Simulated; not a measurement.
TiC, response to strain

Start from TiC in the rock salt structure (space group Fm-3m, No. 225; a = 4.333 Å; relaxed with 0.1 eV smearing). Axes: x, y, z lie along the cube axes.

Strains are applied to the cell and any free atomic positions relax; under biaxial strain the out-of-plane vector relaxes too; under stress the whole cell relaxes.

Levels (PAW): PBE (420 eV, no SOC); r2SCAN (500 eV, no SOC).

The base cell above is that of PBE; each level relaxes its own structures.

Notes on the quantities. energy relative to the base: free energy F.

```csv
case,"energy relative to the base, PBE","energy relative to the base, r2SCAN"
"biaxial strain +4.00 %, plane normal [001], relaxed out of plane",+51 meV/atom,+53 meV/atom
"biaxial strain +4.44 %, plane normal [111], relaxed out of plane",+61 meV/atom,+66 meV/atom
isotropic strain −0.80 %,+4.7 meV/atom,+4.9 meV/atom
uniaxial strain ε_xx = −4.88 %,+46 meV/atom,+48 meV/atom
uniaxial strain ε_xx = +0.97 %,+1.5 meV/atom,+1.5 meV/atom
uniaxial strain ε_yy = +4.69 %,+30 meV/atom,+31 meV/atom
uniaxial strain ε_zz = −2.78 %,+14 meV/atom,+14 meV/atom
"strain tensor (xx, yy, zz, yz, xz, xy) = (+0.41, +2.38, +0.41, +0.63, +0.76, −0.15) %",+13 meV/atom,+13 meV/atom
"strain tensor (xx, yy, zz, yz, xz, xy) = (−1.50, −0.19, +0.27, +0.28, −0.88, +1.38) %",+9.9 meV/atom,+11 meV/atom
"strain tensor (xx, yy, zz, yz, xz, xy) = (+0.31, −1.45, −1.51, −1.98, −1.44, +0.38) %",+23 meV/atom,+24 meV/atom
"strain tensor (xx, yy, zz, yz, xz, xy) = (−0.65, −1.70, +1.31, −1.73, +0.68, +0.34) %",+14 meV/atom,+15 meV/atom
"uniaxial stress, 8 GPa tension along x",+5.0 meV/atom,+4.8 meV/atom
```

The two levels differ by at most about 4.9 meV/atom. Near ties aside, they put the cases in the same order.

Beyond what the load breaks, stability against distortions was not tested. The final runs are not spin-polarised.
